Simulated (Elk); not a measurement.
Several settings converged on MgO (I4mm, 2 atoms in the cell)

```xyz
2
Lattice="0.0000 2.0987 2.0987 2.0987 0.0000 2.0987 2.0987 2.0987 0.0000" Properties=species:S:1:pos:R:3 pbc="T T T"
Mg     0.0000     0.0000     0.0500
O      2.0987     2.0987     2.0987
```

Base method: PBE, all-electron FP-LAPW, Elk's shipped species files, default APW+lo basis in Elk.

Base settings: xctype = 20; swidth = 0.000734986 Ha; ngridk = 4 4 4; rmtscf = 0.9; maxscl = 100.

**The setting gmaxvr**

The mesh stays at the base's, so the ladder's end is converged at best in this setting alone.

Only quantities that move along the ladder and can be compared are tabulated; the gap is left out on so coarse a mesh.

```tsv
gmaxvr	free energy less the last step's (meV/atom)
8 1/bohr	0.97
10 1/bohr	0.05
12 1/bohr	0.58
14 1/bohr	0.38
16 1/bohr	0.29
20 1/bohr	0.13
24 1/bohr	0.00
```

State of the free energy at the end of the ladder: still drifting one way, by 0.29 meV/atom over the last two steps, so the last step is no safe reference.

**The setting lmaxo**

The mesh stays at the base's, so the ladder's end is converged at best in this setting alone.

Only quantities that move along the ladder and can be compared are tabulated; the gap is left out on so coarse a mesh.

```tsv
lmaxo	free energy less the last step's (meV/atom)
3	22.04
4	6.78
5	1.63
7	-2.38
8	0.00
```

Coarsest lmaxo that holds the free energy within 5 meV/atom of the last step, with all finer ones: 5; the step before is off by 6.8 meV/atom.

On the base run: the starting cell has typed, rounded lattice constants, without a prior relaxation at this level. Its lattice was rescaled by up to half a per cent. One atom was moved a little off its site on purpose. Values depend on the basis (sphere radii, cutoffs, local orbitals), which need not be converged.
